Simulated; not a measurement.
Start of a relaxation of a free triangular strip chain of Sn atoms:

```
CELL_PARAMETERS angstrom
     14.00000     0.00000     0.00000
      0.00000    11.00000     0.00000
      0.00000     0.00000     3.02400
ATOMIC_POSITIONS crystal
  Sn 0.41000 0.50000 0.00000
  Sn 0.59000 0.50000 0.50000
```

Method: PBE (plane waves to 420 eV, PAW). Mesh 1×1×100. No spin polarisation, so a magnetic state wasn't tested. Periodic along z alone, with about 11 Å of vacuum beside it. A hypothetical model. Values not marked SOC lack spin–orbit coupling. Fermi–Dirac width 0.02 eV. Atoms and the period are free.

Task: What does it relax into, and how much energy is released?

Result: The free energy falls by 0.025 eV a period.

```
CELL_PARAMETERS angstrom
     14.00000     0.00000     0.00000
      0.00000    11.00000     0.00000
      0.00000     0.00000     3.05777
ATOMIC_POSITIONS crystal
  Sn 0.40693 0.50000 0.00000
  Sn 0.59307 0.50000 0.50000
```
